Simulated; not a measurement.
**A computed series for Lu: response to strain**

Start from Lu in the hcp (Mg type) structure (space group P6_3/mmc, No. 194; a = 3.4432 Å, c = 5.3669 Å; relaxed with 0.1 eV smearing). Axes: x lies along a and z along c of the hexagonal cell.

Strains are applied to the cell and any free atomic positions relax; under biaxial strain the out-of-plane vector relaxes too.

Method: PBEsol, no spin-orbit coupling.

Notes on the quantities. in-plane stress: mean in-plane stress (compression positive).

```json
[
 {"change": "base", "volume per atom": "27.55 Å³", "in-plane stress": "–"},
 {"change": "biaxial strain −3.00 %, plane normal [001], relaxed out of plane", "volume per atom": "26.34 Å³", "in-plane stress": "+3.6 GPa"},
 {"change": "biaxial strain −2.50 %, plane normal [001], relaxed out of plane", "volume per atom": "26.53 Å³", "in-plane stress": "+3.0 GPa"},
 {"change": "biaxial strain −1.50 %, plane normal [001], relaxed out of plane", "volume per atom": "26.93 Å³", "in-plane stress": "+1.8 GPa"},
 {"change": "biaxial strain −1.00 %, plane normal [001], relaxed out of plane", "volume per atom": "27.14 Å³", "in-plane stress": "+1.2 GPa"},
 {"change": "biaxial strain −0.50 %, plane normal [001], relaxed out of plane", "volume per atom": "27.34 Å³", "in-plane stress": "+0.6 GPa"},
 {"change": "biaxial strain +0.50 %, plane normal [001], relaxed out of plane", "volume per atom": "27.76 Å³", "in-plane stress": "-0.6 GPa"},
 {"change": "biaxial strain +1.50 %, plane normal [001], relaxed out of plane", "volume per atom": "28.19 Å³", "in-plane stress": "-1.7 GPa"},
 {"change": "biaxial strain +2.50 %, plane normal [001], relaxed out of plane", "volume per atom": "28.63 Å³", "in-plane stress": "-2.7 GPa"},
 {"change": "biaxial strain +3.00 %, plane normal [001], relaxed out of plane", "volume per atom": "28.85 Å³", "in-plane stress": "-3.2 GPa"}
]
```

No phonon test of stability was made.
